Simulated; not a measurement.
Structure of liquid or glassy (it is in mid-quench) Ti$_{16}$Si$_{32}$ (periodic cell): The frame is taken from the quench, at a set temperature of 1885 K (mean kinetic temperature of the ramp that ends there 1951 K), run with the CHGNet potential and a short-range wall. The volume is set by the preparation, not predicted. It is a model cell: composition and starting density were chosen by hand, and all elements were melted together. Levels lie close to the Fermi energy in this frame, and no moments were tried. The stretch lasted under a few ps.

```
CELL_PARAMETERS angstrom
      9.08108     0.00000     0.00000
      0.00000     9.08108     0.00000
      0.00000     0.00000     9.08108
ATOMIC_POSITIONS crystal
  Ti 0.02838 0.66886 0.76514
  Ti 0.84627 0.95102 0.66256
  Ti 0.38587 0.49148 0.79471
  Ti 0.77983 0.47479 0.81100
  Ti 0.27103 0.32122 0.56598
  Ti 0.41221 0.96093 0.90078
  Ti 0.08794 0.93503 0.91014
  Ti 0.56641 0.21900 0.77842
  Ti 0.94213 0.62516 0.07218
  Ti 0.42186 0.25542 0.27377
  Ti 0.95715 0.77191 0.41306
  Ti 0.13847 0.06273 0.40206
  Ti 0.44050 0.59745 0.33550
  Ti 0.97740 0.37637 0.41685
  Ti 0.31878 0.74681 0.66824
  Ti 0.61693 0.08350 0.13857
  Si 0.91576 0.31234 0.08201
  Si 0.69968 0.02362 0.90042
  Si 0.09676 0.88198 0.62753
  Si 0.53393 0.69406 0.92064
  Si 0.81084 0.55090 0.54922
  Si 0.81610 0.87786 0.15891
  Si 0.07251 0.83533 0.16011
  Si 0.25567 0.02833 0.13259
  Si 0.62312 0.50688 0.08726
  Si 0.56881 0.39176 0.51849
  Si 0.14397 0.59298 0.49833
  Si 0.88282 0.04658 0.39472
  Si 0.68539 0.11600 0.53191
  Si 0.55343 0.60852 0.65058
  Si 0.75435 0.59903 0.28136
  Si 0.04389 0.14031 0.66759
  Si 0.16185 0.26768 0.21002
  Si 0.59228 0.89616 0.68226
  Si 0.62651 0.84187 0.32923
  Si 0.43639 0.82042 0.13704
  Si 0.24933 0.69724 0.94708
  Si 0.05671 0.38787 0.69675
  Si 0.19638 0.51711 0.24717
  Si 0.74413 0.29449 0.32642
  Si 0.34287 0.02268 0.65652
  Si 0.23505 0.81393 0.37317
  Si 0.81350 0.74458 0.87461
  Si 0.44446 0.02271 0.41384
  Si 0.15679 0.46846 0.97040
  Si 0.43400 0.31068 0.01764
  Si 0.87319 0.24162 0.84008
  Si 0.26853 0.23228 0.82675
```

Method: PBE, scalar-relativistic without spin-orbit coupling (plane waves to 420 eV, PAW). Sampling: one k-point at (1/4, 1/4, 1/4); Fermi-Dirac width 0.1 eV; no spin polarisation. One k-point is coarse where levels lie close to the Fermi energy, as here: forces can move by some tenths of an eV/Å on a denser mesh.

Problem. What static pressure (without the ions' kinetic part) does the frame have on this sampling and cutoff?

Solution. 5.02 GPa

Problem. Give the DFT forces beside those of the CHGNet potential, and the mean absolute difference of the components.

Solution. 
```
atom     Fx     Fy     Fz  Fx CHGNet  Fy CHGNet  Fz CHGNet
----  -----  -----  -----  ---------  ---------  ---------
Ti1    1.15  -1.74  -1.33       1.18      -2.76      -1.61
Ti2    0.65  -0.04   1.30       1.10      -0.01       1.61
Ti3   -1.80  -1.76   1.65      -1.38      -2.27       1.86
Ti4   -1.57   1.96   0.15      -2.05       1.86       0.89
Ti5    1.01  -0.69  -2.10       2.28      -0.58      -3.07
Ti6    0.49  -0.05   1.66       0.56       0.25       1.56
Ti7   -0.11   0.67  -0.85      -0.43       0.75      -1.34
Ti8    0.23   0.11  -0.87      -0.41       0.46      -1.41
Ti9    0.14  -1.51   1.15       0.32      -2.12       1.20
Ti10   0.70   1.66   1.14       0.50       1.66       2.55
Ti11  -1.38  -0.63  -1.05      -1.87      -0.99      -0.99
Ti12   2.44   0.49   0.85       2.22       1.13       0.41
Ti13   1.36   0.58   0.85       0.86       0.38       1.25
Ti14   1.13  -0.10  -1.68       2.04      -0.08      -1.27
Ti15   1.51   0.57   0.09       1.04       0.06      -0.17
Ti16  -0.45   0.20   1.56      -0.92       0.03       2.06
Si17   0.34   0.54   0.95       0.16       1.03       1.17
Si18   1.32  -1.60  -0.02       1.76      -1.83      -0.72
Si19   0.45   0.89  -0.74       1.27       0.95      -0.96
Si20   0.32   0.29  -0.60       0.47       0.19      -0.78
Si21   0.22   1.18   0.27      -0.18       0.97       0.29
Si22  -0.15   0.39  -1.19       0.15       0.50      -0.95
Si23   0.90   1.13   1.49       1.19       0.59       1.64
Si24   0.14   0.47  -0.30       0.55       0.38      -0.19
Si25  -0.61  -0.56  -0.55      -0.42      -0.47      -0.96
Si26  -0.87  -1.70   0.08      -1.26      -1.67      -0.04
Si27   1.08  -0.76   0.53       1.44      -0.76       1.16
Si28  -1.45   0.59  -1.31      -1.35       0.47      -1.48
Si29  -2.17   1.46   0.08      -2.54       1.46      -0.12
Si30   2.56   1.51  -1.41       2.89       2.27      -1.90
Si31   0.36   0.13   1.29       0.73       0.38       1.45
Si32   0.94  -0.47  -0.61       0.76      -0.59      -0.28
Si33  -1.83  -0.32  -0.39      -1.92      -0.52      -0.31
Si34  -1.70  -0.59   0.22      -2.26      -0.61       0.23
Si35  -0.48  -0.56   0.68      -0.48      -0.50       0.37
Si36   0.18  -0.95   0.76       0.31      -0.10       1.03
Si37   0.53   1.08  -0.21       0.16       1.80      -0.36
Si38  -1.64   2.53   1.51      -1.74       2.77       1.77
Si39  -0.47   0.33  -0.28      -0.51      -0.03      -0.36
Si40  -1.72  -0.85  -1.38      -1.99      -1.39      -1.30
Si41  -0.67   1.46  -1.11      -0.79       1.41      -1.29
Si42   1.50  -1.18  -0.12       1.31      -0.73       0.13
Si43  -2.04   2.41   0.13      -2.41       2.83       0.48
Si44   0.31  -0.22   0.11       0.16       0.16      -0.49
Si45  -0.80  -1.44  -0.07      -0.81      -1.63       0.16
Si46   0.82  -0.29  -0.40       0.73      -0.24      -0.81
Si47  -0.32  -3.29  -0.25      -0.30      -3.63      -0.58
Si48  -0.55  -1.33   0.31      -0.14      -1.19       0.44
```
(forces in eV/Å)
Mean absolute difference 0.304 eV/Å against an r.m.s. DFT component of 1.10 eV/Å.
